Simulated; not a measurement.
# PBE against r2SCAN: MnSi, uniaxial strain ε_zz = +0.24 %

Base system: MnSi (space group P2_13, No. 198; a = 4.518 Å; ferromagnetic). Axes: x, y, z lie along the cube axes.

(Cell as relaxed with PBE.)

Levels (PAW, earlier PAW set): PBE (420 eV, no spin-orbit coupling); r2SCAN (500 eV, spin-orbit coupling left out).

Each level relaxes its own structure.

```csv
base,PBE,r2SCAN
volume per atom,11.53 Å³,11.85 Å³
lattice parameter a,4.518 Å,4.560 Å
band gap,zero,zero
largest site moment,0.98 μB,2.19 μB
```

The change: uniaxial strain ε_zz = +0.24 %, all other strain components held at zero, atoms relaxed at fixed cell.

```json
[
 {"quantity": "largest site moment", "PBE": "0.98 μB", "r2SCAN": "(withheld)"},
 {"quantity": "shortest interatomic distance", "PBE": "2.281 Å", "r2SCAN": "(withheld)"},
 {"quantity": "pressure (mean of the normal stresses, compression positive)", "PBE": "-0.5 GPa", "r2SCAN": "(withheld)"},
 {"quantity": "band gap", "PBE": "zero", "r2SCAN": "(withheld)"},
 {"quantity": "magnetic state", "PBE": "ferromagnetic", "r2SCAN": "(withheld)"}
]
```

### Question
What does r2SCAN give?

### Answer

- largest site moment, r2SCAN: 2.20 μB
- shortest interatomic distance, r2SCAN: 2.322 Å
- pressure (mean of the normal stresses, compression positive), r2SCAN: -0.4 GPa
- band gap, r2SCAN: zero
- magnetic state, r2SCAN: ferromagnetic

PBE's largest site moment lies 1.211 μB below r2SCAN's; PBE's shortest interatomic distance lies 0.0416 Å below r2SCAN's (1.8 %); the two agree on the band gap and magnetic state. Neither level is exact; r2SCAN is the comparison here, not a measurement.

The magnetic state is the one reached from the starting moments; the real material's order can differ, and small cells can't hold many antiferromagnetic ones. No phonon test of stability was made.
